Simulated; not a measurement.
Cu3Au, response to strain

Base system: Cu3Au in the Cu3Au type structure (space group Pm-3m, No. 221; a = 3.735 Å; relaxed with 0.1 eV smearing). Axes: x, y, z lie along the cube axes.

Strains are applied to the cell and any free atomic positions relax; under biaxial strain the out-of-plane vector relaxes too; under stress the whole cell relaxes.

Level of theory: r2SCAN/PAW, without spin-orbit coupling.

Candidates:
(a) biaxial strain −0.22 %, plane normal [001], relaxed out of plane
(b) uniaxial stress, 5 GPa compression along z
(c) uniaxial strain ε_yy = +3.63 %
(d) uniaxial strain ε_zz = +0.97 %

Notes on the quantities. energy relative to the base: free energy F.

**Question.** Order them by energy relative to the base, lowest first.

**Answer.** (a) biaxial strain −0.22 %, plane normal [001], relaxed out of plane (+0.1 meV/atom), (d) uniaxial strain ε_zz = +0.97 % (+0.8 meV/atom), (c) uniaxial strain ε_yy = +3.63 % (+10 meV/atom), (b) uniaxial stress, 5 GPa compression along z (+31 meV/atom)

Stability under load was not tested beyond the relaxation. The final runs are not spin-polarised.
